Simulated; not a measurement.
Formation energies of neutral defects against the elements (graphite for carbon, diatomic gases, S8), in germanium (eV), each at one geometry relaxed with PBE and evaluated with PBE, r2SCAN. Set-up: 64-site cell; 2×2×2 shifted k-points; no spin–orbit coupling; no Hubbard U; the functional closes the host's gap; finite-size errors of tenths of an eV. The rows are drawn at random from this host's settled ones; left out are rows whose spin state changes with the functional.

```json
[
 {"defect": "Si on the Ge site", "x: PBE (eV)": "0.07", "y: r2SCAN (eV)": "0.11"},
 {"defect": "Sn on the Ge site", "x: PBE (eV)": "0.22", "y: r2SCAN (eV)": "-0.03"},
 {"defect": "Ni on the Ge site", "x: PBE (eV)": "0.58", "y: r2SCAN (eV)": "1.12"},
 {"defect": "Se on the Ge site", "x: PBE (eV)": "0.62", "y: r2SCAN (eV)": "0.93"},
 {"defect": "S on the Ge site", "x: PBE (eV)": "0.70", "y: r2SCAN (eV)": "1.06"},
 {"defect": "Au on the Ge site", "x: PBE (eV)": "0.77", "y: r2SCAN (eV)": "1.07"},
 {"defect": "Zn on the Ge site", "x: PBE (eV)": "0.83", "y: r2SCAN (eV)": "1.04"},
 {"defect": "Ge vacancy", "x: PBE (eV)": "1.96", "y: r2SCAN (eV)": "2.92"},
 {"defect": "Cu on the Ge site", "x: PBE (eV)": "1.14", "y: r2SCAN (eV)": "?"}
]
```

### Question
Fit a straight line to the 8 complete rows and predict the last.

### Answer
Means: x = 0.719, y = 1.028; Sxx = 2.2547, Sxy = 3.4715. Slope 3.4715 / 2.2547 = 1.54, intercept 1.028 − 1.54 × 0.719 = -0.08 eV; the rows scatter by 0.19 eV about the line, and R² = 0.96. Prediction: -0.08 + 1.54 × 1.14 = 1.68 eV. The calculation gave 1.56 eV, 0.12 eV below the line, within its scatter.
